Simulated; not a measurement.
Start of a relaxation of Sr(Sn,Ge)O3 alloy cell Sn3Sr4GeO12 (perovskite start), prepared with a machine-learned potential:

```
CELL_PARAMETERS angstrom
      4.02625     4.02282     0.03326
     -4.07031     4.06684    -0.00522
      0.03853     0.02804     8.06509
ATOMIC_POSITIONS crystal
  Sr 0.98564 0.00073 0.99012
  Sr 0.01457 0.00673 0.50700
  Sr 0.48701 0.50651 0.98988
  Sr 0.51211 0.49991 0.50712
  Sn 0.49989 0.00363 0.24855
  Sn 0.50017 0.00335 0.74865
  Sn 0.99996 0.50382 0.24877
  Ge 0.99996 0.50362 0.74858
  O  0.51345 0.07024 0.99657
  O  0.48794 0.93781 0.50054
  O  0.00383 0.44292 0.98452
  O  0.99817 0.56492 0.51251
  O  0.20857 0.79390 0.21226
  O  0.23293 0.75207 0.78198
  O  0.79133 0.21364 0.28394
  O  0.76792 0.25486 0.71464
  O  0.29020 0.29541 0.28068
  O  0.24889 0.27168 0.71677
  O  0.71070 0.71271 0.21549
  O  0.75125 0.73428 0.78020
```

Level of theory: PBE (plane waves to 420 eV, PAW). No spin–orbit coupling. Its k-point mesh 4×4×3, Fermi–Dirac width 0.01 eV.

Held fixed: nothing of the cell; free forces relaxed under 0.03 eV/Å.

What does it relax into, and how much energy is released?

The energy falls by 0.035 eV, and the end has space group P-1.

```
CELL_PARAMETERS angstrom
      4.03130     4.03275     0.00405
     -4.03921     4.04066    -0.00260
      0.00657     0.00138     8.08947
ATOMIC_POSITIONS crystal
  Sr 0.97852 0.00045 0.98968
  Sr 0.02193 0.00683 0.50720
  Sr 0.47507 0.50685 0.98955
  Sr 0.52539 0.50043 0.50732
  Sn 0.50022 0.00364 0.24844
  Sn 0.50022 0.00364 0.74844
  Sn 0.00023 0.50364 0.24844
  Ge 0.00022 0.50364 0.74844
  O  0.51168 0.06632 0.99654
  O  0.48877 0.94096 0.50033
  O  0.01076 0.44280 0.98556
  O  0.98970 0.56449 0.51131
  O  0.20393 0.79913 0.21621
  O  0.22125 0.76475 0.78047
  O  0.79653 0.20814 0.28066
  O  0.77919 0.24253 0.71641
  O  0.29567 0.30030 0.27967
  O  0.26155 0.28394 0.71588
  O  0.70477 0.70697 0.21720
  O  0.73890 0.72334 0.78099
```
